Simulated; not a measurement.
# Worked example: self-consistent single point of CdAu (P-6m2, 2 atoms in the cell) in the unnamed code

Level of theory: PBEsol, PAW files made with PBE (plane waves; the unnamed code).

The input file:

Unnamed-code input:
```yaml
crystal:
  lattice:
    - [3.090330, 0.000000, 0.000000]
    - [-1.545165, 2.676304, 0.000000]
    - [0.000000, 0.000000, 4.601280]
  atoms:
    - { symbol: Cd, position: [0.000000, 0.000000, 0.000000] }
    - { symbol: Au, position: [0.333333, 0.666667, 0.500000] }
kpoints:
  mp_grid: { grid: [8, 8, 5] }
hamiltonian:
  xc: pbesol
  pseudopotentials: { paw: { folder: ./paw }, kind: paw }
scf:
  occupations: { method: fermi_dirac, width: 0.1 }
output:
  forces: true
  eigenvalues: true
  stress: true
```

Log, with long lists cut:

```
WARN the atoms were moved onto the symmetric positions of the space group found under crystal.symmetry.tolerance 1.0e-5 (fractional …
WARN basis.ecutwfc = 420 eV, the default
WARN dft: RAYON_NUM_THREADS=1 ignored (pool sized by the plan → 1); use --threads N
Pseudopotentials: kind: paw
Pseudopotential: Cd, paw, valence charge 20
Pseudopotential: Au, paw, valence charge 19
Crystal: 2 atoms, lattice volume = 38.056 Å³
Basis set: ecut = 420 eV, 735 PW (Γ), exchange–correlation on 48×48×64 points (8 copies of the dense FFT grid, shifted against one another)
Bands: 24, of which v1, the nominal top of the filled ones, is band 20 counted from 1 (19 counted from 0)
Symmetry: 12 space group operations
Space group: P-6m2 (ITA 187), of the structure as read, at distance tolerance 3.4e-5 Å
k-points: 30 of 320 (time reversal used)
PAW frozen core: Cd, regenerated for the run's functional, and the local potential with it
PAW frozen core: Au, regenerated for the run's functional, and the local potential with it
Initial density: superposition of atomic densities (chi_scale 0.1, normalization cell, long waves kept (reshape's long-wave potential 0.01 eV rms))
Initial wavefunctions: pseudopotential atomic-orbital guess
Eigensolver: davidson
Functional: x = pbesol(κ = 0.804, μ = 0.12345679012345678), c = pbesol(β = 0.046)
SCF iter   1: F=—  HF=-21198.474428 eV  |F-HF|=—  |Δ(HF+E_count)|=         —  Δρ=1.94e-1  dr2=2.76e1  ethr=3.10e-3  ⟨swp⟩=4.9  Hψ=2760  notcnv=0
all-band conjugate gradients solve this SCF's bands
preconditioner: auto → Kerker (q_TF=auto, 2.739 Å⁻¹)
SCF iter   2: F=—  HF=-21193.576397 eV  |F-HF|=—  |Δ(HF+E_count)|=    4.90e0  Δρ=4.08e-2  dr2=1.92e0  ethr=3.10e-3  ⟨swp⟩=3.0  Hψ=1814  notcnv=0
SCF iter   3: F=—  HF=-21193.287398 eV  |F-HF|=—  |Δ(HF+E_count)|=   2.89e-1  Δρ=2.11e-2  dr2=4.42e-1  ethr=3.10e-3  ⟨swp⟩=2.2  Hψ=1089  notcnv=0
SCF iter   4: F=—  HF=-21193.193564 eV  |F-HF|=—  |Δ(HF+E_count)|=   9.38e-2  Δρ=5.17e-3  dr2=2.01e-2  ethr=1.13e-3  ⟨swp⟩=3.3  Hψ=1244  notcnv=0
SCF iter   5: F=—  HF=-21193.187740 eV  |F-HF|=—  |Δ(HF+E_count)|=   5.82e-3  Δρ=2.30e-3  dr2=4.11e-3  ethr=5.15e-5  ⟨swp⟩=2.5  Hψ=1456  notcnv=0
SCF iter   6: F=—  HF=-21193.186775 eV  |F-HF|=—  |Δ(HF+E_count)|=   9.65e-4  Δρ=8.43e-4  dr2=4.33e-4  ethr=1.05e-5  ⟨swp⟩=2.1  Hψ=995  notcnv=0
SCF iter   7: F=—  HF=-21193.186670 eV  |F-HF|=—  |Δ(HF+E_count)|=   1.04e-4  Δρ=1.69e-4  dr2=8.12e-6  ethr=1.11e-6  ⟨swp⟩=3.0  Hψ=1271  notcnv=0
SCF iter   8: F=—  HF=-21193.186685 eV  |F-HF|=—  |Δ(HF+E_count)|=   1.42e-5  Δρ=5.55e-5  dr2=2.15e-6  ethr=2.08e-8  ⟨swp⟩=2.3  Hψ=1269  notcnv=0
SCF iter   9: F=-21193.186684 eV  HF=-21193.186684 eV  |F-HF|=1.29e-8  |Δ(HF+E_count)|=   4.25e-7  Δρ=7.22e-6  dr2=2.23e-8  ethr=2.56e-10  ⟨swp⟩=4.1  Hψ=3235  notcnv=0
SCF 1 converged in 9 iterations: F = -21193.186684 eV  dr2 = 2.23e-8
SCF converged after 9 iterations
Free energy (F): -21193.186684 eV
Harris-Foulkes:  -21193.186684 eV  (|F-HF|=1.29e-8)
Internal energy: -21193.161702 eV  (E = F + TS)
E sigma→0 (E₀):  -21193.174193 eV
Entropy (-TS):   -0.024983 eV (-12.491 meV/atom)
Fermi energy:    17.293863 eV
--- Per-component energies (eV) ---
  E_band       = -609.542513
  E_kinetic    = 1017.737429
  E_local      = -4614.092386  (includes V_loc(G=0)·N_el)
  E_nonlocal   = 222.828055
  E_hartree    = 2086.808507
  E_xc         = -369.989265
  E_vxc        = -457.254007  (∫ρ·V_xc dr)
  E_paw        = -13618.424210  (= ΣΔE_a)
  E_vpaw       = -952.376612  (= ΣTr[D̂ρ^β])
  E_aug_tail   = 0.001936  (compensation charges beyond the density's cutoff)
  E_ewald      = -5918.683255
  E_core_change = 0.651488  (= ΣΔE_core)
  E_smearing   = -0.024983  (= −TS)
  E_closure    = 0.000000  (closes the sum)
  Σ components = -21193.186684   (vs F -21193.186684, Δ=0.00e0)
--- Forces (eV/Å), atoms counted from 1 ---
  atom   1  Cd    -0.00000000     0.00000000     0.00000000
  atom   2  Au     0.00000000    -0.00000000     0.00000000
  max |Σ_I F_I| component: 3.70e-17 eV/Å
--- Stress (GPa, compression-positive) ---
       -3.435302       0.000000       0.000000
        0.000000      -3.435302       0.000000
        0.000000       0.000000      -4.893616
  P = ⅓ Tr σ = -3.9214 GPa (-39.214 kbar)
  The stress holds the Pulay correction. Without it, at fixed plane waves, as pw.x and ABINIT print it: P = -3.9551 GPa
--- Band table (eV; the first three rows and the last of 30) ---
  k-point 0: bands = ["-88.3998", "-85.4555", "-46.5353", "-46.5353", "-46.4990", "-39.7868", "-39.6287", "-39.6287", "7.8590", "7.8821", "8.3157", "8.3157", "8.7878", "8.7878", "11.8099", "13.0069", "13.0069", "13.9416", "13.9416", "16.1518", [...]
  k-point 1: bands = ["-88.3998", "-85.4555", "-46.5353", "-46.5353", "-46.4989", "-39.7872", "-39.6287", "-39.6287", "7.8893", "8.2482", "8.3028", "8.3028", "8.7870", "8.7870", "11.6640", "13.0413", "13.0413", "13.9354", "13.9354", "14.3242", [...]
  k-point 2: bands = ["-88.3998", "-85.4555", "-46.5353", "-46.5353", "-46.4987", "-39.7877", "-39.6287", "-39.6287", "7.9397", "8.2845", "8.2845", "8.7823", "8.7823", "9.2789", "10.8815", "12.7309", "13.1078", "13.1078", "13.9146", "13.9146", [...]
  k-point 29: bands = ["-88.3970", "-85.4530", "-46.5624", "-46.5539", "-46.4949", "-39.7785", "-39.6881", "-39.6694", "8.0487", "8.2306", "8.3820", "8.5931", "8.6920", "12.2202", "12.5039", "12.7425", "13.3952", "13.6695", "17.4274", "18.6820", [...]
```

The run converged in 9 iterations.

The starting cell comes from a database of computed structures (which also holds hypothetical and non-ambient phases and stackings), without a prior relaxation at this level. Spin-orbit coupling is off. With a pressure of about -4 GPa the cell is away from its equilibrium volume at this level. The unnamed code's pressure includes its estimate of the finite-basis (Pulay) stress.
